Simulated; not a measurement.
Take HfB$_{2}$ (space group P6/mmm, No. 191; a = 3.1457 Å, c = 3.4863 Å; relaxed with 0.1 eV smearing) as the base. Axes: x lies along a and z along c of the hexagonal cell.

All numbers come from Kohn–Sham DFT with the PBE functional, run with PAW and 420 eV plane waves, no SOC.

Base values:

The pressure comes out as 0.0 GPa and the band gap is zero.

Perturbation: a pure shear with ε_xz = ε_zx = 0.0114, atoms relaxed at fixed cell.

**Question.** Predict the new energy relative to the base.

**Answer.** The energy increases by 4.2 meV/atom.

**Question.** Predict the new pressure.

**Answer.** The pressure (mean of the normal stresses, compression positive) goes from zero to 0.2 GPa.

**Question.** Estimate the effect on the band gap.

**Answer.** The band gap remains zero.

The cells carry an imposed strain or load. Stability against distortions was not tested. The final runs are not spin-polarised.
